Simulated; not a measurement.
Structure of amorphous Ti20O38 (periodic cell):

```yaml
crystal:
  lattice:
    - [8.65558, -0.12028, 0.13110]
    - [-0.12030, 9.04778, -0.27649]
    - [0.13118, -0.27670, 8.84340]
  atoms:
    - { symbol: Ti, position: [0.78637, 0.42271, 0.21523] }
    - { symbol: Ti, position: [0.38249, 0.28841, 0.75065] }
    - { symbol: Ti, position: [0.51394, 0.02692, 0.61376] }
    - { symbol: Ti, position: [0.54676, 0.64126, 0.70550] }
    - { symbol: Ti, position: [0.25494, 0.01317, 0.28000] }
    - { symbol: Ti, position: [0.81026, 0.05233, 0.29378] }
    - { symbol: Ti, position: [0.79193, 0.97640, 0.92923] }
    - { symbol: Ti, position: [0.67889, 0.75448, 0.39918] }
    - { symbol: Ti, position: [0.50256, 0.19390, 0.10316] }
    - { symbol: Ti, position: [0.75881, 0.33727, 0.57911] }
    - { symbol: Ti, position: [0.12012, 0.49040, 0.56486] }
    - { symbol: Ti, position: [0.42411, 0.77278, 0.05772] }
    - { symbol: Ti, position: [0.93852, 0.82139, 0.61567] }
    - { symbol: Ti, position: [0.85771, 0.58631, 0.88091] }
    - { symbol: Ti, position: [0.20514, 0.54812, 0.92416] }
    - { symbol: Ti, position: [0.25474, 0.87213, 0.71729] }
    - { symbol: Ti, position: [0.09348, 0.22308, 0.09827] }
    - { symbol: Ti, position: [0.06676, 0.18326, 0.75525] }
    - { symbol: Ti, position: [0.43011, 0.53380, 0.29785] }
    - { symbol: Ti, position: [0.97929, 0.76065, 0.20466] }
    - { symbol: O, position: [0.18457, 0.31455, 0.91693] }
    - { symbol: O, position: [0.73042, 0.74789, 0.60011] }
    - { symbol: O, position: [0.71458, 0.50183, 0.72730] }
    - { symbol: O, position: [0.55419, 0.37163, 0.22511] }
    - { symbol: O, position: [0.55304, 0.25230, 0.61026] }
    - { symbol: O, position: [0.03208, 0.51063, 0.78201] }
    - { symbol: O, position: [0.18457, 0.82013, 0.23082] }
    - { symbol: O, position: [0.19307, 0.29850, 0.62115] }
    - { symbol: O, position: [0.12033, 0.71674, 0.60168] }
    - { symbol: O, position: [0.42272, 0.97661, 0.11927] }
    - { symbol: O, position: [0.64877, 0.97289, 0.41965] }
    - { symbol: O, position: [0.88110, 0.22897, 0.68392] }
    - { symbol: O, position: [0.76605, 0.46495, 0.02142] }
    - { symbol: O, position: [0.03766, 0.08431, 0.25572] }
    - { symbol: O, position: [0.93369, 0.46312, 0.49980] }
    - { symbol: O, position: [0.57287, 0.73221, 0.91222] }
    - { symbol: O, position: [0.88187, 0.79282, 0.83585] }
    - { symbol: O, position: [0.77510, 0.24867, 0.37261] }
    - { symbol: O, position: [0.81762, 0.62052, 0.28472] }
    - { symbol: O, position: [0.70542, 0.11505, 0.11173] }
    - { symbol: O, position: [0.02413, 0.63145, 0.03968] }
    - { symbol: O, position: [0.66219, 0.01042, 0.77755] }
    - { symbol: O, position: [0.36879, 0.51434, 0.75100] }
    - { symbol: O, position: [0.49471, 0.26874, 0.92758] }
    - { symbol: O, position: [0.83552, 0.87929, 0.12573] }
    - { symbol: O, position: [0.44539, 0.80921, 0.62886] }
    - { symbol: O, position: [0.32882, 0.07422, 0.75564] }
    - { symbol: O, position: [0.34151, 0.02328, 0.45563] }
    - { symbol: O, position: [0.29130, 0.20801, 0.18393] }
    - { symbol: O, position: [0.90467, 0.86383, 0.40574] }
    - { symbol: O, position: [0.97599, 0.10606, 0.94560] }
    - { symbol: O, position: [0.06336, 0.98752, 0.66968] }
    - { symbol: O, position: [0.55648, 0.57058, 0.46756] }
    - { symbol: O, position: [0.26264, 0.77112, 0.89562] }
    - { symbol: O, position: [0.98928, 0.36919, 0.18462] }
    - { symbol: O, position: [0.24954, 0.50536, 0.39402] }
    - { symbol: O, position: [0.51484, 0.72676, 0.24996] }
    - { symbol: O, position: [0.33729, 0.56777, 0.08680] }
```

Method: PBE, scalar-relativistic without spin-orbit coupling (plane waves to 420 eV, PAW). Neutral PBE cell, which sets geometry, pressure and energy: sampling: a 2×2×2 Γ-centred mesh; Fermi-Dirac width 0.01 eV; collinear spin, started from moments on atoms. The usual formal charges leave 4 electrons over, so the level spacing at the Fermi energy parts defect or band states and needn't be the band gap. In the spin-polarised cell the level spacing at the Fermi energy can part levels of unlike spin.

It comes from a melt-quench run on a machine-learned potential (CHGNet), relaxed afterwards by DFT. O atoms were pushed apart under 1.9 Å during the dynamics, to hinder bonds among them. The hot cell started wider than the set density and was brought back towards it in steps. It is the lowest in DFT energy of 2 quenches. It is a model cell: composition and starting density were chosen by hand, and all elements were melted together. No dispersion term was used. Its density started from a set value of 3.88 and ended at 3.76 g/cm³. The quench (nominally 240 K/ps over its main leg) was far faster than any real one, so the model tends to hold more defects than a real film. Values belong to this one cell and scatter from quench to quench. Volume and shape were free in the relaxation.

Task: Give the pressure, the energy against reference phases and the spacing of the highest filled and lowest empty levels.

Result: 
The pressure on a 2×2×2 Γ-centred mesh comes out as 0.04 GPa, the largest force and stress component on that mesh (the relaxation ran on one k-point at (1/4, 1/4, 1/4)) is 0.11 eV/Å and 0.06 GPa and the energy relative to anatase TiO2 + Ti2O3 (R-3c) (lowest mix at this level among the phases computed, not always the ambient ones) comes out as 0.114 eV/atom. The level spacing at the Fermi energy on a 2×2×2 Γ-centred mesh (PBE) is about 0.035 eV, only a few times the smearing width, and the net moment comes out as 0.03 μB (unpaired spins of both signs, a broken-symmetry state).

Task: At PBE and the zone centre, how localised are the states just below and above the Fermi level (participation number: the atoms over which a state spreads)?

Result: The highest filled state is spread over 16.4 atoms' worth, largest on Ti4, with weights by element (charge in smoothed Voronoi cells) Ti 0.82, O 0.18. The lowest empty state is spread over 18.6 atoms' worth, largest on Ti14, with weights by element (charge in smoothed Voronoi cells) Ti 0.81, O 0.19.

The spare electrons fill defect levels or the bottom of the conduction band, and the levels at the Fermi energy are partly filled.

Neighbours within Ti-Ti 3.12 Å, Ti-O 2.34 Å, O-O 1.58 Å count as bonded. Two cations that share two anions don't count as bonded, nor two that share one unless they lie closer than Ti-Ti 3.04 Å.

A PBE run started with 1 μB on atoms that lack a bond or may hold spare charge kept moments and lay lower, so the cell was relaxed again with them.
